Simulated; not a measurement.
## Effective masses and thermopower of GaAs (R3m)

Data:

```yaml
crystal:
  lattice:
    - [-0.02051, 2.81377, 2.81377]
    - [2.81377, -0.02051, 2.81377]
    - [2.81377, 2.81377, -0.02051]
  atoms:
    - { symbol: Ga, position: [0.99948, 0.99948, 0.99948] }
    - { symbol: As, position: [0.25052, 0.25052, 0.25052] }
```

These are PBE with spin-orbit coupling, rigid bands (plane waves, PAW) values and carry that method's errors. Condition of this run: uniaxial stress along [111] of 1.2 GPa (compression positive) (the target of the relaxation). How the cell was made: cell and atoms relaxed with PBEsol, then loaded as said.

```json
{
  "band_gap": "0.40 eV",
  "electron conductivity mass (300 K, dilute)": "0.038 mₑ",
  "hole conductivity mass (300 K, dilute)": "0.33 mₑ",
  "effective density of states N_c (300 K)": "1.5e17 cm⁻³",
  "effective density of states N_v (300 K)": "5.1e18 cm⁻³",
  "density_of_states_mass_electrons": "0.033 mₑ",
  "density_of_states_mass_holes": "0.35 mₑ",
  "Seebeck coefficient, n-type 1e19 cm⁻³, 300 K": "-43 μV/K",
  "Seebeck coefficient, p-type 1e19 cm⁻³, 300 K": "224 μV/K"
}
```

Rigid bands; masses and Seebeck coefficients take one relaxation time τ for all states and one kind of carrier; polarons and phonon drag are left out. Geometry: cell and atoms relaxed with PBEsol.
